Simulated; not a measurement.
YN with two functionals, biaxial strain −3.07 %, plane normal [001], relaxed out of plane

Consider YN in the rock salt structure (space group Fm-3m, No. 225; a = 4.906 Å). Axes: x, y, z lie along the cube axes.

(Cell as relaxed with PBE.)

Levels (PAW): PBE (420 eV, spin-orbit coupling left out); PBEsol (420 eV, without spin-orbit coupling).

Each level relaxes its own structure.

| base | PBE | PBEsol |
|---|---|---|
| volume per atom | 14.76 Å³ | 14.31 Å³ |
| lattice parameter a | 4.906 Å | 4.856 Å |
| band gap | 0.21 eV | 0.08 eV |

Perturbation: compressive biaxial strain of 3.07 % in the plane normal to [001], as in epitaxy on a mismatched substrate; the out-of-plane cell vector and the atoms relax.

```csv
quantity,PBE,PBEsol
"pressure (mean of the normal stresses, compression positive)",8.8 GPa,___
energy relative to the base (free energy F),+35 meV/atom,___
volume per atom,14.10 Å³,___
band gap,zero,___
```

**Question.** Predict the PBEsol column.

**Answer.** 
- pressure (mean of the normal stresses, compression positive), PBEsol: 9.8 GPa
- energy relative to the base (free energy F), PBEsol: +37 meV/atom
- volume per atom, PBEsol: 13.66 Å³
- band gap, PBEsol: zero

PBE's pressure lies 0.94 GPa below PBEsol's; PBE's energy relative to the base lies 2.5 meV/atom below PBEsol's; PBE's volume per atom lies 0.446 Å³ above PBEsol's (3.3 %); the two agree on the band gap. Neither level is exact; PBEsol is the comparison here, not a measurement.

The mesh was chosen for an insulator and is coarse for the gapless case. No phonon test of stability was made. All final runs are without spin polarisation. Gaps under 0.05 eV, about the width of the smearing, are given as zero. A zero or small gap of YN can be the functional's error rather than a property of the material.
